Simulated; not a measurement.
The reference is HgS (space group P3_221, No. 154; a = 4.140 Å, c = 9.409 Å; made of chains).

It is then changed as follows: full substitution Hg → Pb, then cell and atoms are relaxed.

Computed with plane-wave PAW DFT at the PBEsol level (unnamed code 420 eV), without spin-orbit coupling, earlier PAW set.

### Question
Give the band edges at the high-symmetry points of the new zone, measured from its valence-band maximum.

### Answer
```
point  valence edge (eV)  conduction edge (eV)
-----  -----------------  --------------------
Γ                  -2.26                  5.19
X                  -3.57                  3.63
U                  -2.59                  3.24
K                  -2.59                  3.24
L                   0.00                  0.20
W                  -1.06                  2.09
```

The gap is 0.20 eV, direct at L.

With Hg and Pb present, leaving out spin-orbit coupling can change the band edges. Stability against distortions was not tested. On relaxing, PbS left the parent's chain structure and became rock salt (Fm-3m), with six S neighbours around each Pb. No dispersion term is included in the PBEsol runs. Rock-salt PbS is a narrow-gap semiconductor in reality too, but the size of the gap depends on the functional and on spin-orbit coupling. k-point labels follow each cell's own Brillouin zone.
